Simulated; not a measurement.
Take TaC in the rock salt structure (space group Fm-3m, No. 225; a = 4.4759 Å) as the base. Axes: x, y, z lie along the cube axes.

All numbers come from Kohn–Sham DFT with the PBE functional, run with PAW and 420 eV plane waves, no SOC.

For the base:

The shortest interatomic distance is 2.238 Å.

Modification: a free-standing slab of 7 layers (14 atoms, 2 a layer) is cut normal to the z axis, with 15 Å of vacuum and the in-plane cell held at bulk.

### Question
What happens to the excess energy per area of both faces?

### Answer
The excess energy per area of both faces (slab less bulk energy over the cell's area: twice a surface energy) amounts to 3.1 J/m² (uncertain by up to 0.2 J/m²).

### Question
Predict the new change of the spacing d23 from its bulk value of 2.238 Å.

### Answer
The change of the spacing d23 from its bulk value of 2.238 Å comes out as -1.0 %.

### Question
What does the calculation give for the shortest interatomic distance after the change?

### Answer
The shortest interatomic distance decreases by 0.173 Å to 2.065 Å.

### Question
Predict the new change of the spacing d12 from its bulk value of 2.238 Å.

### Answer
The change of the spacing d12 from its bulk value of 2.238 Å comes out as -1.1 %.

Slab and bulk use different k-meshes, which limits the precision of the excess energy. Stability against distortions was not tested. The final runs are not spin-polarised. An odd electron count without spin: TaC.
